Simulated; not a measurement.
Consider InP in the zinc blende structure (space group F-43m, No. 216; a = 5.907 Å).

Now apply this change: Ga replaces 50.0 % of the In, ordered in a cell of 4 atoms (starting symmetry R3m) and fully relaxed.

The other end (x = 1) is GaP in the zinc blende structure (space group F-43m, No. 216): 20.25 Å³/atom, gap 1.85 eV.

Levels (PAW): r2SCAN (500 eV, no SOC); HSE06 (420 eV, no SOC).

The geometry is relaxed with r2SCAN.

r2SCAN band gap: 1.09 eV

With HSE06 at the same geometry, the band gap grows by 0.405 eV (1.09 eV → 1.49 eV).

Single points use the geometry relaxed with r2SCAN. Each cell is one ordered arrangement of few atoms, which overstates ordering effects compared with a random alloy. Stability against distortions was not tested.
